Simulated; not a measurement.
## Ag: response to strain

Take Ag in the fcc (Cu type) structure (space group Fm-3m, No. 225; a = 4.1483 Å; relaxed with 0.1 eV smearing) as the base. Axes: x, y, z lie along the cube axes.

Strains are applied to the cell and any free atomic positions relax; under biaxial strain the out-of-plane vector relaxes too.

Calculations: PBE (PAW, scalar-relativistic without spin-orbit coupling).

Notes on the quantities. in-plane stress: mean in-plane stress (compression positive); energy relative to the base: free energy F.

| change | in-plane stress | energy relative to the base | out-of-plane strain |
|---|---|---|---|
| base | – | 0 meV/atom | – |
| biaxial strain −3.00 %, plane normal [001], relaxed out of plane | +3.0 GPa | +8.9 meV/atom | +4.32 % |
| biaxial strain −2.50 %, plane normal [001], relaxed out of plane | +2.3 GPa | +5.9 meV/atom | +3.63 % |
| biaxial strain −2.00 %, plane normal [001], relaxed out of plane | +1.7 GPa | +3.6 meV/atom | +2.92 % |
| biaxial strain −1.50 %, plane normal [001], relaxed out of plane | +1.2 GPa | +2.0 meV/atom | +2.21 % |
| biaxial strain −0.50 %, plane normal [001], relaxed out of plane | +0.4 GPa | +0.2 meV/atom | +0.74 % |
| biaxial strain +0.50 %, plane normal [001], relaxed out of plane | -0.3 GPa | +0.2 meV/atom | -0.75 % |
| biaxial strain +2.00 %, plane normal [001], relaxed out of plane | -1.1 GPa | +2.7 meV/atom | -3.00 % |
| biaxial strain +2.50 %, plane normal [001], relaxed out of plane | -1.3 GPa | +4.1 meV/atom | -3.76 % |
| biaxial strain +3.00 %, plane normal [001], relaxed out of plane | -1.5 GPa | +5.7 meV/atom | -4.54 % |

No phonon test of stability was made.
